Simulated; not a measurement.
Amorphous cells of 8 compositions: the gap between the highest filled and lowest empty level at the zone centre, by PBE and by a single point of r2SCAN on the same geometry (PBE, scalar-relativistic without spin-orbit coupling (plane waves to 420 eV, PAW); r2SCAN at 500 eV). The networks come from melt-quench runs on the CHGNet potential at compositions and starting densities chosen by hand, with anions pushed apart in the CHGNet dynamics, and DFT then relaxed them. The cells are small and were quenched far faster than real films, so single cells scatter. Defect or tail levels can set these gaps. The rows are the first to finish with both values and no moments.

```tsv
cell	PBE gap x (eV)	r2SCAN gap y (eV)
A (In9Ga9Zn9O38Sn, 5.92 g/cm3)	0.70	1.14
B (Si24O51La2, 2.52 g/cm3)	2.18	2.72
C (Si24O48H2, 2.04 g/cm3)	2.83	3.23
D (Si24O45N2, 2.20 g/cm3)	2.96	withheld
E (Hf18O39La2, 8.75 g/cm3)	3.86	4.34
F (Si24O50Ti, 2.24 g/cm3)	4.13	4.54
G (Si24O51Sc2, 2.28 g/cm3)	4.38	4.92
H (Si24O49Mg, 2.22 g/cm3)	4.54	5.17
```

Problem. Fit a straight line through the 7 full rows and predict the withheld value for D (Si24O45N2, 2.20 g/cm3).

Solution. Means: x = 3.231, y = 3.723. Slope = Σ(Δx Δy) / Σ(Δx²) = 12.18 / 11.91 = 1.02; the r.m.s. residual is 0.071. Prediction: 3.723 + 1.02 × (2.96 − 3.231) = 3.45. The run gave 3.52, 0.07 above the line.
